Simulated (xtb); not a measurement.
xtb 6.7.1, GFN2-xTB: Mo(O)(NMe)(NMe2)(Me) (C[N]=[Mo]([CH3])(=[O])[N](C)C), 20 atoms. The geometry is a generated start, not checked to be a minimum at this level.

| Quantity | Result |
|---|---|
| run flags | --grad |
| method | GFN2-xTB |
| --acc | 1 (default) |
| --etemp (K) | 300 (default) |
| basis functions | 50 |
| valence electrons | 50 |

```xyz
20

Mo     0.8619    -0.3969     0.1856
O      2.3821    -0.3143     0.8167
N      0.5583    -1.0521    -1.3969
C      0.6661    -1.6431    -2.6773
H      1.1401    -2.6317    -2.6129
H     -0.3211    -1.7658    -3.1412
H      1.2777    -1.0174    -3.3404
N     -0.2325     1.1286     0.4666
C     -1.2781     1.6989    -0.3571
C      0.0680     2.0112     1.5801
H     -2.2029     1.8355     0.2229
H     -0.9774     2.6858    -0.7452
H     -1.4833     1.0319    -1.1982
H      0.3534     3.0137     1.2211
H     -0.8077     2.1267     2.2353
H      0.8956     1.5936     2.1632
C     -0.0862    -1.8742     1.4572
H      0.2124    -2.9096     1.2441
H     -1.1844    -1.8325     1.3617
H      0.1581    -1.6884     2.5147
```

Charge 0 and multiplicity 1 are set for this test and not shown to be the ground state.

One run each on 1 thread. Values of broydamp tried: 0.02, 0.05, 0.1, 0.2, 0.4 (default), 0.6, 0.8, 1.

Predict the course of the SCC iterations along this series.

Fewest SCC iterations, within one of each other: 0.2 with 16, 0.4 (default) with 16, 0.6 with 17. The count rises to 24 at 0.02. All converge to one solution.

```
broydamp       SCC iterations            end
-------------  --------------  -------------
0.02                       24  same solution
0.05                       21  same solution
0.1                        18  same solution
0.2                        16  same solution
0.4 (default)              16  same solution
0.6                        17  same solution
0.8                        19  same solution
1                          19  same solution
```
